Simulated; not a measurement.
In on the Si site (In_Si) in alpha quartz

Level of theory: PBE, PAW (plane waves to 420 eV). A 2×2×2 supercell of 72 sites was used; the energies come from a 2×2×2 Γ-centred sampling of its zone. Site at the start: the Si site. Energies of charged states are corrected for periodic images (point charge plus alignment at distant sites). Dielectric constants: PBE linear response of the host. Host gap at this level: 5.68 eV. A cell of this size leaves errors of a few tenths of an eV. Levels are measured in PBE's own, too narrow, gap. Spin–orbit coupling is left out. Each state is the lowest found from its start.

Formation energies E_f are given with the Fermi level at the valence-band maximum. Chemical conditions: O-rich (Δμ(Si) = -8.33 eV, Δμ(In) = -3.89 eV, bounded by bixbyite In2O3; only phases computed here count, gases as isolated molecules at 0 K). Reference phases: In: tetragonal indium, Si: silicon.

```
charge         moment (μB)  point group  largest move off a lattice site (Å)  image correction with alignment (eV)  E_f, O-rich (eV)
------  ------------------  -----------  -----------------------------------  ------------------------------------  ----------------
+1†     not spin-polarised            –                                 0.55                                  0.38                 –
0†                     1.0            –                                 0.57                                  0.00              2.87
−1      not spin-polarised           C2                                 0.58                                  0.21              3.58
```

† Not settled in this cell, so no level is given: charge +1: a level filled in part, carriers not clearly localised, level within 0.1 eV of a band edge or past it; charge 0: a level filled in part. The +1 state was run only without spin polarisation, so a triplet of its two holes wasn't tried. The neutral E_f is that of the partly filled state and is tentative: PBE tends to spread a hole over several oxygens where it should sit on one.

Point groups are those of the whole cell at tolerances of 0.03 and 0.1 Å ("near" where only the looser one holds); none is given for unsettled states.

Flagged in the runs: a doubtful potential alignment, a host whose relaxation on this sampling wasn't shown to rest, a strain field that reaches the edge of the cell.

All states together cost roughly 100 core-minutes.
